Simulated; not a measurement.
Start of a relaxation of rock-salt ScAs (0 0 1) on zinc-blende GaSb (0 0 1) (film strained to the substrate, started from cuts of the bulks and a machine-learned relaxation; slabs Ga20Sb24 and As20Sc20, which can lie off the formulas), prepared with a machine-learned potential:

```
CELL_PARAMETERS angstrom
      8.78596     0.00000     0.00067
      0.00000     8.78596    -0.00046
      0.00220     1.46282    28.98189
ATOMIC_POSITIONS crystal
  Ga 0.99925 0.96526 0.20570
  Ga 0.50077 0.96559 0.20562
  Ga 0.99976 0.46530 0.20573
  Ga 0.50046 0.46516 0.20543
  Ga 0.75187 0.23608 0.09718
  Ga 0.25067 0.22894 0.09811
  Ga 0.74946 0.72827 0.09744
  Ga 0.24907 0.73670 0.09793
  Ga 0.99949 0.93045 0.42131
  Ga 0.49960 0.93021 0.42067
  Ga 0.99993 0.42947 0.42073
  Ga 0.49982 0.42950 0.42165
  Ga 0.74972 0.19798 0.31335
  Ga 0.25023 0.19778 0.31315
  Ga 0.74993 0.69746 0.31356
  Ga 0.25004 0.69771 0.31328
  Ga 0.74728 0.16159 0.52877
  Ga 0.25172 0.15998 0.52889
  Ga 0.75284 0.66252 0.52925
  Ga 0.24628 0.66123 0.52883
  Sb 0.99903 0.22356 0.15193
  Sb 0.50296 0.22346 0.15163
  Sb 0.99782 0.72456 0.15199
  Sb 0.50093 0.72519 0.15180
  Sb 0.24235 0.99296 0.04001
  Sb 0.75260 0.99066 0.04410
  Sb 0.25208 0.49026 0.05177
  Sb 0.75620 0.49251 0.04052
  Sb 0.00006 0.18843 0.36697
  Sb 0.49976 0.18965 0.36719
  Sb 0.00011 0.68906 0.36721
  Sb 0.49967 0.68807 0.36729
  Sb 0.25014 0.95659 0.25940
  Sb 0.74989 0.95645 0.25974
  Sb 0.25028 0.45672 0.25934
  Sb 0.74980 0.45690 0.25953
  Sb 0.99947 0.13678 0.58289
  Sb 0.50060 0.15545 0.58411
  Sb 0.00084 0.67104 0.58610
  Sb 0.49915 0.64621 0.57665
  Sb 0.25033 0.92091 0.47465
  Sb 0.74859 0.92144 0.47459
  Sb 0.24757 0.41868 0.47496
  Sb 0.75181 0.42056 0.47495
  As 0.94247 0.46403 0.76723
  As 0.54214 0.66504 0.76763
  As 0.74168 0.06416 0.76393
  As 0.34236 0.26355 0.76569
  As 0.14053 0.86423 0.76424
  As 0.83706 0.78407 0.67034
  As 0.43559 0.97726 0.67083
  As 0.64997 0.38193 0.67134
  As 0.24306 0.57560 0.67117
  As 0.04588 0.18252 0.67292
  As 0.94238 0.42706 0.95737
  As 0.53820 0.64029 0.95632
  As 0.74149 0.03617 0.95275
  As 0.34770 0.23496 0.95522
  As 0.13592 0.82981 0.95605
  As 0.84186 0.74829 0.86152
  As 0.44058 0.94906 0.86085
  As 0.64268 0.34876 0.86041
  As 0.24112 0.54900 0.85982
  As 0.04176 0.14753 0.86227
  Sc 0.84217 0.76462 0.76537
  Sc 0.44068 0.96415 0.76547
  Sc 0.64188 0.36449 0.76484
  Sc 0.24175 0.56518 0.76508
  Sc 0.04254 0.16259 0.76791
  Sc 0.94212 0.48421 0.67429
  Sc 0.54039 0.67552 0.67465
  Sc 0.73727 0.08424 0.66842
  Sc 0.35508 0.28413 0.67162
  Sc 0.13351 0.87357 0.66717
  Sc 0.83699 0.72715 0.95663
  Sc 0.43758 0.93457 0.95568
  Sc 0.63928 0.34306 0.95369
  Sc 0.24356 0.53168 0.95344
  Sc 0.04956 0.12876 0.95797
  Sc 0.94205 0.44858 0.86246
  Sc 0.54182 0.64873 0.86272
  Sc 0.74134 0.04823 0.85807
  Sc 0.34140 0.24824 0.86147
  Sc 0.14107 0.84810 0.86097
```

Computed with PBE (plane waves to 420 eV, PAW). Scalar-relativistic, without spin–orbit coupling; the runs are not spin-polarised. Its k-point mesh 3×3×1, Fermi–Dirac width 0.05 eV.

Held fixed: cell quantities a, b, gamma; free forces relaxed under 0.04 eV/Å.

What does it relax into, and how much energy is released?

The energy falls by 2.938 eV, and the end has space group P1.

```
CELL_PARAMETERS angstrom
      8.78595     0.00016     0.01379
      0.00018     8.78336    -0.21382
      0.04553     0.75857    28.91827
ATOMIC_POSITIONS crystal
  Ga 0.97387 0.95085 0.20321
  Ga 0.47367 0.94734 0.21116
  Ga 0.97566 0.45437 0.20480
  Ga 0.47461 0.44328 0.20512
  Ga 0.71790 0.19296 0.10086
  Ga 0.22714 0.20029 0.09498
  Ga 0.70511 0.69971 0.09492
  Ga 0.23250 0.70534 0.10116
  Ga 0.97240 0.94602 0.42346
  Ga 0.47587 0.94748 0.42171
  Ga 0.96930 0.44739 0.41556
  Ga 0.46585 0.44700 0.42171
  Ga 0.72467 0.19942 0.31417
  Ga 0.22166 0.19664 0.31257
  Ga 0.72173 0.69942 0.31237
  Ga 0.22180 0.69917 0.31425
  Ga 0.71973 0.21571 0.53186
  Ga 0.21245 0.20452 0.52566
  Ga 0.72421 0.68998 0.52552
  Ga 0.22010 0.69525 0.53175
  Sb 0.97706 0.20548 0.15033
  Sb 0.46820 0.18354 0.15426
  Sb 0.96767 0.70246 0.14793
  Sb 0.47504 0.70586 0.15671
  Sb 0.29604 0.94483 0.04385
  Sb 0.81869 0.95159 0.04748
  Sb 0.30586 0.45999 0.05093
  Sb 0.63831 0.43718 0.05017
  Sb 0.97465 0.19222 0.36692
  Sb 0.47074 0.19766 0.36717
  Sb 0.96886 0.70226 0.36637
  Sb 0.47333 0.69804 0.36747
  Sb 0.21783 0.94616 0.25997
  Sb 0.72796 0.95198 0.26014
  Sb 0.22406 0.45021 0.25959
  Sb 0.72498 0.44778 0.25908
  Sb 0.97148 0.10193 0.57920
  Sb 0.45601 0.28360 0.57640
  Sb 0.96285 0.62953 0.58291
  Sb 0.47873 0.61656 0.57590
  Sb 0.22617 0.94485 0.47627
  Sb 0.72274 0.95407 0.47856
  Sb 0.20474 0.45409 0.47236
  Sb 0.72741 0.44654 0.47032
  As 0.96982 0.45849 0.76720
  As 0.57248 0.65919 0.76720
  As 0.77144 0.05589 0.76587
  As 0.36738 0.25763 0.76734
  As 0.16882 0.86035 0.76683
  As 0.86977 0.76542 0.66553
  As 0.47128 0.96010 0.66871
  As 0.67583 0.36247 0.67092
  As 0.26694 0.55980 0.67220
  As 0.07662 0.16366 0.66729
  As 0.96608 0.45762 0.95802
  As 0.56409 0.66144 0.95568
  As 0.76335 0.06277 0.95925
  As 0.36694 0.25255 0.95468
  As 0.16095 0.85572 0.96126
  As 0.87114 0.75913 0.86058
  As 0.46879 0.95735 0.85957
  As 0.66939 0.35482 0.85904
  As 0.26782 0.55993 0.85985
  As 0.06669 0.15655 0.86015
  Sc 0.87220 0.75574 0.76573
  Sc 0.47028 0.95883 0.76508
  Sc 0.67099 0.36053 0.76534
  Sc 0.26966 0.55753 0.76603
  Sc 0.06758 0.15906 0.76586
  Sc 0.97161 0.45938 0.67348
  Sc 0.56226 0.66076 0.67465
  Sc 0.76686 0.06677 0.67351
  Sc 0.38112 0.26150 0.67541
  Sc 0.17585 0.85697 0.67513
  Sc 0.85960 0.75313 0.95305
  Sc 0.46796 0.95755 0.95338
  Sc 0.66547 0.36725 0.95103
  Sc 0.26614 0.54837 0.95232
  Sc 0.06955 0.16221 0.95170
  Sc 0.96833 0.45848 0.86166
  Sc 0.56678 0.65870 0.86114
  Sc 0.76789 0.05503 0.86041
  Sc 0.36981 0.25739 0.86099
  Sc 0.17147 0.85977 0.86150
```
